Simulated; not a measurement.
TiS2: H interstitial (started 2.27 Å from the nearest host atom), symmetric start

Base system: a 24-atom supercell of TiS2 in the CdI2 type structure (space group P-3m1, No. 164; a = 3.2979 Å, c = 5.3399 Å; layered, stacked along the Cartesian z axis) at its relaxed geometry.

Perturbation: a neutral H interstitial (started 2.27 Å from the nearest host atom), symmetric start, atoms relaxed at fixed cell.

All numbers come from an electronic-structure code, PBEsol-D3(BJ), PAW, cutoff 420 eV, no spin-orbit coupling, earlier PAW set. Γ-centred 6×6×6 mesh, Fermi–Dirac width 0.05 eV.

The pressure goes from zero to -0.4 GPa and the largest displacement of a host atom from its site in the perfect cell amounts to 0.04 Å.

Cost of the whole job for the changed cell (relaxation, final SCF and bands): roughly 13 core-minutes.

The cell is small, so the values are those of an ordered compound at a high defect concentration; dilute-limit values will differ. The defect started on the symmetric site and kept its symmetry, so it may sit on a saddle. All final runs are without spin polarisation. The defect cell is not spin-polarised.
